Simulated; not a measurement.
The structure below was relaxed with PBEsol, PAW, 420 eV (no spin-orbit coupling).

```yaml
crystal:
  lattice:
    - [5.06321, 0.00000, 0.00000]
    - [0.00000, 5.06321, 0.00000]
    - [0.00000, 0.00000, 5.17475]
  atoms:
    - { symbol: Zr, position: [0.50000, 0.00000, 0.00000] }
    - { symbol: Zr, position: [0.00000, 0.50000, 0.00000] }
    - { symbol: Hf, position: [0.00000, 0.00000, 0.50000] }
    - { symbol: Zr, position: [0.50000, 0.50000, 0.50000] }
    - { symbol: O, position: [0.74858, 0.25142, 0.20162] }
    - { symbol: O, position: [0.25142, 0.74858, 0.20162] }
    - { symbol: O, position: [0.75171, 0.24829, 0.70056] }
    - { symbol: O, position: [0.24829, 0.75171, 0.70056] }
    - { symbol: O, position: [0.75171, 0.75171, 0.29944] }
    - { symbol: O, position: [0.24829, 0.24829, 0.29944] }
    - { symbol: O, position: [0.74858, 0.74858, 0.79838] }
    - { symbol: O, position: [0.25142, 0.25142, 0.79838] }
```

Task: Find the space group and the Wyckoff positions.

Result: Space group P-42m (No. 111); a = 5.063 Å, b = 5.063 Å, c = 5.175 Å, α = 90.00°, β = 90.00°, γ = 90.00°

```tsv
atom	site	symmetry	x	y	z
Zr	2e	222.	0.0000	0.5000	0.0000
Hf	1c	-42m	0.0000	0.0000	0.5000
Zr	1b	-42m	0.5000	0.5000	0.5000
O	4n	..m	0.2514	0.2514	0.7984
O	4n	..m	0.2483	0.2483	0.2994
```

Task: Describe the coordination.

Result: The crystal has 12 atoms in its conventional cell. Cell: a = 5.0632 Å, b = 5.0632 Å, c = 5.1748 Å, α = 90.00°, β = 90.00°, γ = 90.00°. Zr1 has 4 O at 2.072 Å and 4 O at 2.368 Å. Hf is coordinated by 4 O at 2.059 Å and 4 O at 2.372 Å. Zr2 is surrounded by 4 O at 2.080 Å and 4 O at 2.356 Å. O1 has 2 Zr at 2.072 Å and 1 Zr at 2.356 Å and 1 Hf at 2.372 Å (tetrahedral). O2 sees 1 Hf at 2.059 Å and 1 Zr at 2.080 Å and 2 Zr at 2.368 Å (tetrahedral). (Neighbours: up to the widest gap in distance over summed covalent radii, below 1.35, at either atom; cation-cation and far metal-metal contacts left out.)

These are small ordered cells, not random alloys; other orderings at the same x differ. Spin-orbit coupling, missing from the scalar runs, can matter with Hf. No phonon test of stability was made. The cell was made from HfO2 by this change: x(Zr) = 0.75, 12 atoms, P-42m.
